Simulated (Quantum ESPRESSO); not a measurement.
Quantum ESPRESSO run on a (100) slab of As (cut from a parent of space group no. 166; 12 atoms in the cell): self-consistent single point

Method: PBEsol, GBRV 1.5 ultrasoft (PBESOL) pseudopotentials (plane waves; Quantum ESPRESSO).

The input file:

```fortran
&control
    calculation = 'scf',
    prefix = 'scf',
    outdir = './out',
    pseudo_dir = './',
    tprnfor = .true.,
    tefield = .true.,
    dipfield = .true.,
/
&system
    ibrav = 0,
    nat = 12,
    ntyp = 1,
    ecutwfc = 40,
    ecutrho = 200,
    occupations = 'smearing',
    smearing = 'gauss',
    degauss = 0.0073499,
    edir = 3,
    emaxpos = 0.970,
    eopreg = 0.05,
    eamp = 0.0,
/
&electrons
    conv_thr = 1.0e-11,
    mixing_beta = 0.3,
/
ATOMIC_SPECIES
As    74.9216  as_pbesol_v1.uspp.F.UPF
CELL_PARAMETERS angstrom
   3.679348000     0.000000000     0.000000000
   0.000000000    10.889639000     0.000000000
   0.000000000     0.000000000    15.419600000
ATOMIC_POSITIONS crystal
As    0.761905000    0.224429833    0.464850000
As    0.261905000    0.108903333    0.394556000
As    0.261905000    0.557763333    0.394556000
As    0.761905000    0.442236833    0.324263000
As    0.761905000    0.891096833    0.324263000
As    0.761905000    0.775569833    0.464850000
As    0.261905000    0.224429833    0.675737000
As    0.761905000    0.108903333    0.605444000
As    0.761905000    0.557763333    0.605444000
As    0.261905000    0.442236833    0.535150000
As    0.261905000    0.891096833    0.535150000
As    0.261905000    0.775569833    0.675737000
K_POINTS automatic
9 3 1  0 0 0
```

The program printed (abridged):

```
     Presently no symmetry can be used with electric field
     G-vector sticks info
     --------------------
     sticks:   dense  smooth     PW     G-vecs:    dense   smooth      PW
     Sum        2267    1805    523               199201   142269   21621

     bravais-lattice index     =            0
     lattice parameter (alat)  =       6.9530  a.u.
     unit-cell volume          =    4169.2128 (a.u.)^3
     number of atoms/cell      =           12
     number of atomic types    =            1
     number of electrons       =        60.00
     number of Kohn-Sham states=           36
     kinetic-energy cutoff     =      40.0000  Ry
     charge density cutoff     =     200.0000  Ry
     scf convergence threshold =      1.0E-11
     mixing beta               =       0.3000
     number of iterations used =            8  plain     mixing
     Exchange-correlation= SLA  PW   PSX  PSC
                           (   1   4  10   8   0   0   0)

     crystal axes: (cart. coord. in units of alat)
               a(1) = (   1.000000   0.000000   0.000000 )
               a(2) = (   0.000000   2.959665   0.000000 )
               a(3) = (   0.000000   0.000000   4.190851 )

     reciprocal axes: (cart. coord. in units 2 pi/alat)
               b(1) = (  1.000000  0.000000  0.000000 )
               b(2) = (  0.000000  0.337876  0.000000 )
               b(3) = (  0.000000  0.000000  0.238615 )

     ./as_pbesol_v1.uspp.F.UPF
     Pseudo is Ultrasoft + core correction, Zval =  5.0
     Using radial grid of  875 points,  6 beta functions with:
     Q(r) pseudized with  8 coefficients,  rinner =    1.300   1.300   1.300
                                                       1.300   1.300

     atomic species   valence    mass     pseudopotential
     As                5.00    74.92160     As( 1.00)

     No symmetry found

   Cartesian axes

     site n.     atom                  positions (alat units)
   [... lines left out ...]
         9        As     tau(   9) = (   0.7619050   1.6507928   2.5373257  )
        10        As     tau(  10) = (   0.2619050   1.3088731   2.2427340  )
        11        As     tau(  11) = (   0.2619050   2.6373485   2.2427340  )
        12        As     tau(  12) = (   0.2619050   2.2954272   2.8319132  )

     number of k points=    14  Gaussian smearing, width (Ry)=  0.0073
                       cart. coord. in units 2pi/alat
        k(    1) = (   0.0000000   0.0000000   0.0000000), wk =   0.0740741
        k(    2) = (   0.0000000   0.1126253   0.0000000), wk =   0.1481481
        k(    3) = (   0.1111111   0.0000000   0.0000000), wk =   0.1481481
   [... 11 lines left out ...]

     Dense  grid:   199201 G-vectors     FFT dimensions: (  32,  96, 135)

     Smooth grid:   142269 G-vectors     FFT dimensions: (  27,  90, 120)

     Initial potential from superposition of free atoms

     starting charge      59.9972, renormalised to      60.0000

     negative rho (up, down):  5.241E-05 0.000E+00

     Adding external electric field

     Computed dipole along edir(3) :
        Dipole                0.0002 Ry au,          0.0006 Debye
        Dipole field          0.0000 Ry au,

        Potential amp.       -0.0000 Ry
        Total length         27.6819 bohr
     Self-consistent Calculation

     iteration #  1     ecut=    40.00 Ry     beta= 0.30
     Davidson diagonalization with overlap
     ethr =  1.00E-02,  avg # of iterations =  2.0

     Threshold (ethr) on eigenvalues was too large:
     Diagonalizing with lowered threshold

     Davidson diagonalization with overlap
     ethr =  1.11E-04,  avg # of iterations =  3.9

     negative rho (up, down):  8.976E-05 0.000E+00

     Adding external electric field

     Computed dipole along edir(3) :
        Dipole               -0.0004 Ry au,         -0.0011 Debye
        Dipole field         -0.0000 Ry au,

        Potential amp.        0.0001 Ry
        Total length         27.6819 bohr

     total energy              =    -479.36958606 Ry
     estimated scf accuracy    <       0.07044492 Ry

     iteration #  2     ecut=    40.00 Ry     beta= 0.30
     Davidson diagonalization with overlap
     ethr =  1.17E-04,  avg # of iterations =  1.0

     negative rho (up, down):  1.281E-04 0.000E+00

     Adding external electric field

   [... lines left out ...]

     iteration # 22     ecut=    40.00 Ry     beta= 0.30
     Davidson diagonalization with overlap
     ethr =  1.69E-13,  avg # of iterations =  3.1

     negative rho (up, down):  2.127E-04 0.000E+00

     Adding external electric field

     Computed dipole along edir(3) :
        Dipole                0.0001 Ry au,          0.0003 Debye
        Dipole field          0.0000 Ry au,

        Potential amp.       -0.0000 Ry
        Total length         27.6819 bohr

     total energy              =    -479.36808805 Ry
     estimated scf accuracy    <          3.1E-11 Ry

     iteration # 23     ecut=    40.00 Ry     beta= 0.30
     Davidson diagonalization with overlap
     ethr =  1.00E-13,  avg # of iterations =  2.0

     negative rho (up, down):  2.127E-04 0.000E+00

     Adding external electric field

     Computed dipole along edir(3) :
        Dipole                0.0001 Ry au,          0.0003 Debye
        Dipole field          0.0000 Ry au,

        Potential amp.       -0.0000 Ry
        Total length         27.6819 bohr
     End of self-consistent calculation

          k = 0.0000 0.0000 0.0000 ( 17739 PWs)   bands (ev):

   -13.9941 -13.3512 -13.2917 -12.4727 -12.2387 -10.8743  -9.8272  -8.6840
    -8.5337  -8.4353  -8.1899  -6.4187  -4.6769  -3.7526  -3.7417  -3.0507
    -2.8010  -2.2027  -2.1404  -2.0557  -1.7309  -1.6211  -1.5720  -1.5544
    -1.4891  -1.4462  -0.7484  -0.2318  -0.0803   0.1985   0.8537   1.0281
     1.1973   1.5374   1.9199   2.1481

          k = 0.0000 0.1126 0.0000 ( 17708 PWs)   bands (ev):

   -13.9069 -13.6577 -13.0525 -12.4428 -12.2718 -10.8616  -9.7978  -9.0537
    -8.6140  -8.4569  -7.4822  -6.7220  -4.6792  -4.0561  -3.2493  -2.9319
    -2.7176  -2.6414  -2.4837  -1.9246  -1.9207  -1.6301  -1.5600  -1.4632
    -1.4209  -1.1419  -0.6725  -0.3248   0.0170   0.4628   0.7426   1.0106
     1.2264   1.4100   1.5908   1.9308

   [... 12 blocks of this kind left out ...]

     the Fermi energy is     0.0152 ev

!    total energy              =    -479.36808805 Ry
     estimated scf accuracy    <          3.6E-12 Ry
     smearing contrib. (-TS)   =      -0.00268167 Ry
     internal energy E=F+TS    =    -479.36540638 Ry

     The total energy is F=E-TS. E is the sum of the following terms:
     one-electron contribution =    -461.62700789 Ry
     hartree contribution      =     247.30846878 Ry
     xc contribution           =    -373.98730698 Ry
     ewald contribution        =     108.94043970 Ry
     electric field correction =       0.00000000 Ry

     convergence has been achieved in  23 iterations

     negative rho (up, down):  2.127E-04 0.000E+00

     Forces acting on atoms (cartesian axes, Ry/au):

     atom    1 type  1   force =    -0.00000007    0.00724211   -0.01690539
     atom    2 type  1   force =     0.00000000   -0.02405436   -0.02038771
     atom    3 type  1   force =    -0.00000010   -0.01818330   -0.02022681
     atom    4 type  1   force =    -0.00000001    0.00377179    0.01795823
     atom    5 type  1   force =     0.00000022    0.00612682    0.03952725
     atom    6 type  1   force =    -0.00000004    0.00339189   -0.02792525
     atom    7 type  1   force =    -0.00000001   -0.00377194   -0.01795827
     atom    8 type  1   force =    -0.00000009    0.01818339    0.02022682
     atom    9 type  1   force =    -0.00000000    0.02405425    0.02038776
     atom   10 type  1   force =    -0.00000007   -0.00724207    0.01690533
     atom   11 type  1   force =    -0.00000005   -0.00339182    0.02792524
     atom   12 type  1   force =     0.00000022   -0.00612677   -0.03952720

     Total force =     0.097982     Total SCF correction =     0.000003

   JOB DONE.
```

The run converged in 23 iterations.

The starting cell comes from a database of computed structures (which also holds hypothetical and non-ambient phases and stackings), without a prior relaxation at this level. The slab is cut from that crystal, and its faces are unrelaxed. Its lattice was rescaled in the plane by a random factor within 2.5 % of one. Spin polarisation is off, though cut faces can carry moments; the slab shows no gap. Forces in this geometry exceed 1 eV/Å.

Cost on one core of a shared machine: roughly 6 min.
